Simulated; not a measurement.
The reference is BeSe in the zinc blende structure (space group F-43m, No. 216; a = 5.1289 Å). Axes: x, y, z lie along the cube axes.

Perturbation: compressive biaxial strain of 1.41 % in the plane normal to [001], as in epitaxy on a mismatched substrate; the out-of-plane cell vector and the atoms relax.

Levels (PAW): PBEsol (420 eV, no SOC); r2SCAN (500 eV, no spin-orbit coupling); HSE06 (420 eV, scalar-relativistic without spin-orbit coupling).

At the geometry relaxed with PBEsol, these levels gave the following band gaps, in shuffled order: (a) 2.93 eV, (b) 2.32 eV, (c) 3.29 eV.

Match each gap to its level.

(a) r2SCAN; (b) PBEsol; (c) HSE06.

Single points use the geometry relaxed with PBEsol. HSE06 was sampled on its mesh, a few special points and the semilocal edge points, so its gap is an upper bound. Whether these cells are dynamically stable was not tested.
